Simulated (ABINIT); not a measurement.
ABINIT run on RbBr (Fm-3m, 2 atoms in the cell): self-consistent single point

Method of the run: PBE, norm-conserving pseudopotentials (PseudoDojo nc-sr-05 PBE standard) (plane waves; ABINIT).

The input file:

```
# RbBr, PseudoDojo nc-sr-05 PBE standard
pp_dirpath "./"
pseudos "Rb.upf, Br.upf"
acell 3*1.0 Angstrom
rprim
        -0.0000000000    3.4231180000    3.4231180000
         3.4231180000   -0.0000000000    3.4231180000
         3.4231180000    3.4231180000   -0.0000000000
natom 2
ntypat 2
znucl 37 35
typat 1 2
xcart
         0.0000000000    0.0000000000    0.0000000000
         3.4231180000    3.4231180000    3.4231180000
      Angstrom
ecut 626 eV
occopt 3
tsmear 0.00183747
nband 13
kptopt 1
ngkpt 7 7 7
nshiftk 1
shiftk 0 0 0
nstep 60
tolvrs 1.0e-11
prtwf 0
prtden 0
prtvol 1
enunit 2
```

Log, with long lists cut:

```
 Symmetries : space group Fm -3 m (#225); Bravais cF (face-center cubic)

 -outvars: echo values of preprocessed input variables --------
            acell      1.8897261329E+00  1.8897261329E+00  1.8897261329E+00 Bohr
             ecut      2.30050777E+01 Hartree
           enunit           2
              ixc     -101130
         kptrlatt        7    0    0      0    7    0      0    0    7
          kptrlen      6.40374127E+01
            natom           2
            nband          13
            ngfft          40      40      40
             nkpt          20
            nstep          60
             nsym          48
           ntypat           2
           occopt           3
            rprim     -0.0000000000E+00  3.4231180000E+00  3.4231180000E+00
                       3.4231180000E+00 -0.0000000000E+00  3.4231180000E+00
                       3.4231180000E+00  3.4231180000E+00 -0.0000000000E+00
          spgroup         225
           tolvrs      1.00000000E-11
           tsmear      1.83747000E-03 Hartree
            typat      1  2
             xred      0.0000000000E+00  0.0000000000E+00  0.0000000000E+00
                       5.0000000000E-01  5.0000000000E-01  5.0000000000E-01
            znucl       37.00000   35.00000

== DATASET  1 ==================================================================

 Real(R)+Recip(G) space primitive vectors, cartesian coordinates (Bohr,Bohr^-1):
 R(1)=  0.0000000  6.4687555  6.4687555  G(1)= -0.0772946  0.0772946  0.0772946
 R(2)=  6.4687555  0.0000000  6.4687555  G(2)=  0.0772946 -0.0772946  0.0772946
 R(3)=  6.4687555  6.4687555  0.0000000  G(3)=  0.0772946  0.0772946 -0.0772946
 Unit cell volume ucvol=  5.4136754E+02 bohr^3
 Angles (23,13,12)=  6.00000000E+01  6.00000000E+01  6.00000000E+01 degrees

 getcut: wavevector=  0.0000  0.0000  0.0000  ngfft=  40  40  40
         ecut(hartree)=     23.005   => boxcut(ratio)=   2.02510

12 -101130 3 -1 2296                          pspcod,pspxc,lmax,lloc,mmax
     nproj     2     2     2     1

12 -101130 2 -1 1098                          pspcod,pspxc,lmax,lloc,mmax
     nproj     2     2     2     0

   7.28859370E+02                                ecore*ucvol(ha*bohr**3)

_setup2: Arith. and geom. avg. npw (full set) are    2853.111    2853.099

--- !BeginCycle
solver: {iscf: 7, nstep: 60, nline: 4, wfoptalg: 0, }
tolerances: {tolvrs: 1.00E-11, }
...

     iter   Etot(hartree)      deltaE(h)  residm     vres2
 ETOT  1  -42.847046021511    -4.285E+01 1.808E-02 7.794E+01
 ETOT  2  -42.865794827358    -1.875E-02 6.606E-03 3.484E+00
 ETOT  3  -42.866214967203    -4.201E-04 1.744E-03 5.211E-01
 ETOT  4  -42.866233956613    -1.899E-05 8.107E-04 4.364E-02
 ETOT  5  -42.866235493349    -1.537E-06 7.924E-04 4.103E-04
 ETOT  6  -42.866235505230    -1.188E-08 7.725E-04 3.095E-06
 ETOT  7  -42.866235505399    -1.696E-10 1.143E-03 1.554E-07
 ETOT  8  -42.866235505408    -8.818E-12 8.194E-04 4.311E-09
 ETOT  9  -42.866235505409    -4.547E-13 6.709E-04 6.328E-11
 ETOT 10  -42.866235505410    -9.521E-13 3.996E-04 5.493E-13

 At SCF step   10       vres2   =  5.49E-13 < tolvrs=  1.00E-11 =>converged.

 Cartesian components of stress tensor (hartree/bohr^3)
  sigma(1 1)= -3.44856264E-05  sigma(3 2)=  0.00000000E+00
  sigma(2 2)= -3.44856264E-05  sigma(3 1)=  0.00000000E+00
  sigma(3 3)= -3.44856264E-05  sigma(2 1)=  0.00000000E+00

 ----iterations are completed or convergence reached----

 reduced coordinates (array xred) for    2 atoms
       0.000000000000      0.000000000000      0.000000000000
       0.500000000000      0.500000000000      0.500000000000
 cartesian forces (eV/Angstrom) at end:
    1     -0.00000000000000    -0.00000000000000    -0.00000000000000
    2     -0.00000000000000    -0.00000000000000    -0.00000000000000
 frms,max,avg= 0.0000000E+00 0.0000000E+00   0.000E+00  0.000E+00  0.000E+00 e/A
 length scales=  1.889726132886  1.889726132886  1.889726132886 bohr
              =  1.000000000000  1.000000000000  1.000000000000 angstroms
 Fermi (or HOMO) energy (hartree) =   0.05356   Average Vxc (hartree)=  -0.27205
 Eigenvalues (hartree) for nkpt=  20  k points:
 kpt#   1, nband= 13, wtk=  0.00292, kpt=  0.0000  0.0000  0.0000 (reduced coord)
  -0.93391   -0.48453   -0.34855   -0.34855   -0.34855   -0.03672   -0.03672   -0.03672
   0.12403    0.23112    0.23112    0.23112    0.26388
      occupation numbers for kpt#   1
   2.00000    2.00000    2.00000    2.00000    2.00000    2.00000    2.00000    2.00000
   0.00000    0.00000    0.00000    0.00000    0.00000
 prteigrs : prtvol=0 or 1, do not print more k-points.

 Fermi (or HOMO) energy (eV) =   1.45751   Average Vxc (eV)=  -7.40298
 Eigenvalues (   eV  ) for nkpt=  20  k points:
 kpt#   1, nband= 13, wtk=  0.00292, kpt=  0.0000  0.0000  0.0000 (reduced coord)
 -25.41285  -13.18466   -9.48460   -9.48460   -9.48460   -0.99908   -0.99908   -0.99908
   3.37514    6.28915    6.28915    6.28915    7.18065
 prteigrs : prtvol=0 or 1, do not print more k-points.

--- !EnergyTerms
comment             : Components of total free energy in Hartree
kinetic             :  1.17014969125812E+01
hartree             :  7.35940460251440E+00
xc                  : -1.22231958722556E+01
Ewald energy        : -2.83415569087606E+01
psp_core            :  1.34633001646216E+00
local_psp           : -2.38955216977554E+01
non_local_psp       :  1.18680744180440E+00
internal            : -4.28662355054096E+01
'-kT*entropy'       :  1.25439546998136E-15
total_energy        : -4.28662355054096E+01
total_energy_eV     : -1.16644958897086E+03
band_energy         : -5.24266061397943E+00
...

-Cartesian components of stress tensor (GPa)         [Pressure=  1.0146E+00 GPa]
- sigma(1 1)= -1.01460199E+00  sigma(3 2)=  0.00000000E+00
- sigma(2 2)= -1.01460199E+00  sigma(3 1)=  0.00000000E+00
- sigma(3 3)= -1.01460199E+00  sigma(2 1)=  0.00000000E+00

 Calculation completed.
```

The run converged in 10 iterations.

The starting cell comes from a database of computed structures (which also holds hypothetical and non-ambient phases and stackings), without a prior relaxation at this level. Its lattice was rescaled by a random factor within 2.5 % of one.

Cost on one core of a shared machine: roughly 50 s.
